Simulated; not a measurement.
System: cubic perovskite KMgF3. Method: HSE06 (PAW).

Numerical settings: plane-wave cutoff 520 eV, 6×6×6 k mesh, scalar-relativistic PAW data made under PBE.

Computed at the level's own relaxed cell.

Elastic tensor (GPa, Voigt notation, ions relaxed):

```
  134.9    42.0    42.0     0.0     0.0     0.0
   42.0   134.9    42.0     0.0     0.0     0.0
   42.0    42.0   134.9     0.0     0.0     0.0
    0.0     0.0     0.0    48.2     0.0     0.0
    0.0     0.0     0.0     0.0    48.2     0.0
    0.0     0.0     0.0     0.0     0.0    48.2
```

Task: Work out the Voigt, Reuss and Hill averages of the bulk and shear moduli, Young's modulus and Poisson's ratio from the printed constants.

Result: K_V = [C11 + C22 + C33 + 2(C12 + C13 + C23)]/9 = [404.7 + 2 × 126.0]/9 = 73.0 GPa. G_V = [404.7 − 126.0 + 3 × 144.6]/15 = 47.5 GPa. From the compliances S = C⁻¹, K_R = 73.0 and G_R = 47.5 GPa. Hill means: K = 73.0, G = 47.5 GPa. E = 9KG/(3K + G) = 117 GPa, ν = (3K − 2G)/(6K + 2G) = 0.23, K/G = 1.54.

Measured, for comparison: elastic constant C11 138 ± 0.2 GPa (temperature not stated, no zero-point or thermal correction, sources range from 132 to 138; as tabulated in Vaitheeswaran et al. (2007), arXiv:cond-mat/0703621); elastic constant C12 43.6 ± 0.2 GPa (temperature not stated, no zero-point or thermal correction, sources range from 39.6 to 43.6; as tabulated in Vaitheeswaran et al. (2007), arXiv:cond-mat/0703621); elastic constant C44 49.8 ± 0.08 GPa (temperature not stated, no zero-point or thermal correction, sources range from 48.5 to 49.8; as tabulated in Vaitheeswaran et al. (2007), arXiv:cond-mat/0703621). Computed less measured: elastic constant C11 -2.2 % (inside the range of the sources held), elastic constant C12 -3.7 % (inside the range of the sources held), elastic constant C44 -3.2 % (-0.6 % to -3.2 % over the range).

Note: the relaxation could not lower the start's symmetry, so the cell can be a saddle point above a distorted one.

Static lattice: no zero-point or thermal effects.
